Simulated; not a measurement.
Defect migration in rock-salt TiN: Ti vacancy, neutral cell. These are PBE, PAW (plane waves to 420 eV) values and carry that method's errors.

64-site cell at the relaxed PBE lattice, a 3×3×3 k-point mesh shifted by half a step, smearing 0.10 eV, spin-restricted, no finite-size correction. No zero-point or tunnelling terms. Forms of the defect that were not tried may lie lower.

Barriers: single points on a 4×4×4 k-point mesh shifted by half a step at the bands' geometries (they differ from the bands' own by up to 0.06 eV, and are uncertain by about as much).

Relaxed starting cell (atoms counted from 1):

```yaml
crystal:
  lattice:
    - [8.49380, 0.00000, 0.00000]
    - [0.00000, 8.49380, 0.00000]
    - [0.00000, 0.00000, 8.49380]
  atoms:
    - { symbol: Ti, position: [0.99951, 0.00015, 0.50073] }
    - { symbol: Ti, position: [0.99959, 0.50014, 0.00088] }
    - { symbol: Ti, position: [0.99959, 0.50018, 0.50075] }
    - { symbol: Ti, position: [0.49961, 0.00023, 0.00081] }
    - { symbol: Ti, position: [0.49965, 0.00017, 0.50079] }
    - { symbol: Ti, position: [0.49960, 0.50014, 0.00081] }
    - { symbol: Ti, position: [0.49961, 0.50017, 0.50080] }
    - { symbol: N, position: [0.25345, 0.00014, 0.00079] }
    - { symbol: N, position: [0.24891, 0.00016, 0.50079] }
    - { symbol: N, position: [0.24892, 0.50019, 0.00081] }
    - { symbol: N, position: [0.24919, 0.50017, 0.50081] }
    - { symbol: N, position: [0.74578, 0.00016, 0.00080] }
    - { symbol: N, position: [0.75029, 0.00017, 0.50079] }
    - { symbol: N, position: [0.75029, 0.50017, 0.00080] }
    - { symbol: N, position: [0.75000, 0.50016, 0.50080] }
    - { symbol: Ti, position: [0.99963, 0.24400, 0.24462] }
    - { symbol: Ti, position: [0.99962, 0.24398, 0.75705] }
    - { symbol: Ti, position: [0.99959, 0.75633, 0.24455] }
    - { symbol: Ti, position: [0.99960, 0.75636, 0.75711] }
    - { symbol: Ti, position: [0.49957, 0.24894, 0.24955] }
    - { symbol: Ti, position: [0.49958, 0.24895, 0.75206] }
    - { symbol: Ti, position: [0.49961, 0.75140, 0.24956] }
    - { symbol: Ti, position: [0.49960, 0.75139, 0.75204] }
    - { symbol: N, position: [0.24908, 0.24965, 0.25030] }
    - { symbol: N, position: [0.24907, 0.24965, 0.75130] }
    - { symbol: N, position: [0.24909, 0.75069, 0.25029] }
    - { symbol: N, position: [0.24908, 0.75069, 0.75132] }
    - { symbol: N, position: [0.75010, 0.24966, 0.25030] }
    - { symbol: N, position: [0.75011, 0.24965, 0.75131] }
    - { symbol: N, position: [0.75010, 0.75069, 0.25028] }
    - { symbol: N, position: [0.75011, 0.75069, 0.75133] }
    - { symbol: Ti, position: [0.24336, 0.00016, 0.24466] }
    - { symbol: Ti, position: [0.24341, 0.00018, 0.75693] }
    - { symbol: Ti, position: [0.24835, 0.50017, 0.24956] }
    - { symbol: Ti, position: [0.24835, 0.50015, 0.75204] }
    - { symbol: Ti, position: [0.75575, 0.00015, 0.24470] }
    - { symbol: Ti, position: [0.75572, 0.00016, 0.75688] }
    - { symbol: Ti, position: [0.75085, 0.50019, 0.24955] }
    - { symbol: Ti, position: [0.75085, 0.50017, 0.75206] }
    - { symbol: N, position: [0.99961, 0.00018, 0.25464] }
    - { symbol: N, position: [0.99961, 0.00018, 0.74694] }
    - { symbol: N, position: [0.99960, 0.50015, 0.25012] }
    - { symbol: N, position: [0.99961, 0.50015, 0.75149] }
    - { symbol: N, position: [0.49959, 0.00017, 0.25011] }
    - { symbol: N, position: [0.49959, 0.00017, 0.75149] }
    - { symbol: N, position: [0.49959, 0.50017, 0.25039] }
    - { symbol: N, position: [0.49959, 0.50017, 0.75122] }
    - { symbol: Ti, position: [0.24342, 0.24391, 0.00079] }
    - { symbol: Ti, position: [0.24837, 0.24893, 0.50081] }
    - { symbol: Ti, position: [0.24345, 0.75645, 0.00079] }
    - { symbol: Ti, position: [0.24834, 0.75141, 0.50080] }
    - { symbol: Ti, position: [0.75579, 0.24391, 0.00077] }
    - { symbol: Ti, position: [0.75083, 0.24894, 0.50082] }
    - { symbol: Ti, position: [0.75572, 0.75645, 0.00078] }
    - { symbol: Ti, position: [0.75084, 0.75140, 0.50081] }
    - { symbol: N, position: [0.99958, 0.25402, 0.00077] }
    - { symbol: N, position: [0.99960, 0.24948, 0.50082] }
    - { symbol: N, position: [0.99962, 0.74632, 0.00079] }
    - { symbol: N, position: [0.99960, 0.75086, 0.50081] }
    - { symbol: N, position: [0.49961, 0.24949, 0.00080] }
    - { symbol: N, position: [0.49959, 0.24976, 0.50080] }
    - { symbol: N, position: [0.49961, 0.75085, 0.00080] }
    - { symbol: N, position: [0.49958, 0.75058, 0.50080] }
```

End state 1 differs by these moves (Å; atoms that move under 0.08 Å are left out):

| atom | element | Δx | Δy | Δz |
|---|---|---|---|---|
| 16 | Ti | 0.00 | -2.01 | -2.01 |

**Question.** What is the computed forward and backward barriers to end state 1 (PBE, PAW)?

**Answer.** forward 3.73 eV, backward 3.73 eV; at the saddle point atom 16 has neighbours 2 N at 1.85, 2 N at 2.11 Å. The saddle point's order was not checked, and it lies on a symmetry element of the cell, where a band can be held.
